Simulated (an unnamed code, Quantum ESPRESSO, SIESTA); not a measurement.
One structure in several programs: BaSnO3 (Pm-3m, 5 atoms in the cell)

Self-consistent single point.

```
CELL_PARAMETERS angstrom
      4.14223     0.00000     0.00000
      0.00000     4.14223     0.00000
      0.00000     0.00000     4.14223
ATOMIC_POSITIONS crystal
  Ba 0.50000 0.50000 0.50000
  Sn 0.00000 0.00000 0.00000
  O  0.00000 0.50000 0.00000
  O  0.50000 0.00000 0.00000
  O  0.00000 0.00000 0.50000
```

Shared settings, as the unnamed code writes them: kpoints.mp_grid.grid = 4 4 4; magnetization.spin_orbit = true; scf.occupations.method = fermi_dirac; scf.occupations.width = 0.05 eV. Potentials and cutoffs stand in the table.

```csv
code,model,pressure (GPa),gap on the mesh (eV),cutoff
unnamed code,"PBE with spin-orbit coupling, PAW files",3.09,–,default
Quantum ESPRESSO,"PBE, spin-orbit coupling, PseudoDojo fully relativistic norm-conserving (PBE) pseudopotentials",3.26,0.761,85 Ry
SIESTA,"GGA PBE with spin-orbit coupling, numerical atomic orbitals DZP, PseudoDojo PBE fully relativistic norm-conserving potentials (rewritten from UPF to PSML)",–,0.341,grid 400 Ry
```

A dash marks a value that a program does not give, or that is left out as unsure.

No gap is tabulated for the unnamed code.

Gaps are read on the mesh.

The spread over the programs that give each value: pressure within 0.17 GPa; gap on the mesh within 0.420 eV.

SIESTA uses small atom-centred bases, whose incompleteness enters pressures, forces and empty levels differently from a plane-wave cutoff. The unnamed code's pressure is given at a fixed set of plane waves, as the other plane-wave codes print theirs; with its correction for the finite basis it is 3.40 GPa (the shift of 0.31 GPa shows how far the cutoff is from converged).

All programs share one mesh (it stands for a supercell whose shortest vector is 17 Å); convergence with a denser one was not tested here.

The starting cell comes from a database of computed structures (which also holds hypothetical and non-ambient phases and stackings), without a prior relaxation at this level. Its lattice was rescaled by a random factor within 2.5 % of one.

Left out of this page: Elk (with a known weakness of the program).

Keys are those of the unnamed code.
